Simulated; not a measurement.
## ZnSnAs2: response to strain

Base system: ZnSnAs2 in the chalcopyrite structure (space group I-42d, No. 122).

```yaml
crystal:
  lattice:
    - [-2.91974, 2.91974, 5.86873]
    - [2.91974, -2.91974, 5.86873]
    - [2.91974, 2.91974, -5.86873]
  atoms:
    - { symbol: Sn, position: [0.50000, 0.50000, 0.00000] }
    - { symbol: Sn, position: [0.25000, 0.75000, 0.50000] }
    - { symbol: As, position: [0.37500, 0.34921, 0.47421] }
    - { symbol: As, position: [0.65079, 0.12500, 0.02579] }
    - { symbol: As, position: [0.87500, 0.90079, 0.52579] }
    - { symbol: As, position: [0.09921, 0.62500, 0.97421] }
    - { symbol: Zn, position: [0.00000, 0.00000, 0.00000] }
    - { symbol: Zn, position: [0.75000, 0.25000, 0.50000] }
```

Cartesian axes are those of the cell as printed.

Strains are applied to the cell and any free atomic positions relax.

The values are results of PBEsol, scalar-relativistic without spin-orbit coupling, not measurements.

Notes on the quantities. pressure: mean of the normal stresses, compression positive; energy relative to the base: free energy F.

```tsv
case	pressure	energy relative to the base	volume per atom
base	0.0 GPa	0 meV/atom	25.02 Å³
uniaxial strain ε_xx = +0.75 %	-0.5 GPa	+0.4 meV/atom	25.20 Å³
uniaxial strain ε_xx = +1.50 %	-0.9 GPa	+1.6 meV/atom	25.39 Å³
uniaxial strain ε_xx = +2.25 %	-1.3 GPa	+3.5 meV/atom	25.58 Å³
uniaxial strain ε_xx = +3.00 %	-1.7 GPa	+6.1 meV/atom	25.77 Å³
```

Whether these cells are dynamically stable was not tested. The final runs are not spin-polarised.
